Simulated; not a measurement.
Consider Co5Ge7 (space group I4mm, No. 107; a = 7.639 Å, c = 5.804 Å; non-magnetic; cell built by putting Co and Ge on the sites of a known structure type, then relaxed).

Level of theory: PBE (PAW, no spin-orbit coupling).

For the base:

The volume per atom is 14.11 Å³.

Modification: a hydrostatic pressure of 10 GPa.

Problem. How does this affect the volume per atom?

Solution. The volume per atom drops by 0.836 Å³, from 14.11 Å³ to 13.28 Å³.

Load acts through the strain it causes; cell and atoms are relaxed under it. Whether these cells are dynamically stable was not tested. No other phases were tried under pressure. Starting moments died away, wholly or in part, for the base; another magnetic solution may exist. All final runs are without spin polarisation. An odd electron count without spin: Co5Ge7.
